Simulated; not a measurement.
## Pb: thickness series

Take Pb in the fcc (Cu type) structure (space group Fm-3m, No. 225; a = 4.9909 Å) as the base. Axes: x, y, z lie along the cube axes.

Free-standing slabs (1 atom(s) a layer) normal to [111] with 15 Å of vacuum; in-plane cell held at bulk.

Computed with DFT with r2SCAN, PAW potentials and a 500 eV plane-wave cutoff, spin-orbit coupling left out.

Notes on the quantities. excess energy per area of both faces: slab less bulk energy over the cell's area: twice a surface energy; uncertain by up to 0.1 J/m²; layer's space group: with vacuum.

```csv
case,excess energy per area of both faces,layer's space group,thickness between the outermost nuclei,shortest interatomic distance
base,–,–,–,3.529 Å
1 layer,–,P6/mmm (No. 191),–,3.529 Å
2 layers,0.42 J/m²,P-3m1 (No. 164),2.59 Å,3.293 Å
3 layers,0.74 J/m²,P-3m1 (No. 164),5.46 Å,3.405 Å
4 layers,0.54 J/m²,P-3m1 (No. 164),8.46 Å,3.419 Å
5 layers,0.6 J/m²,P-3m1 (No. 164),11.16 Å,3.359 Å
6 layers,0.6 J/m²,P-3m1 (No. 164),14.32 Å,3.405 Å
7 layers,0.6 J/m²,P-3m1 (No. 164),16.95 Å,3.356 Å
```

Slab and bulk use different k-meshes, which limits the precision of the excess energy. Stability against distortions was not tested.
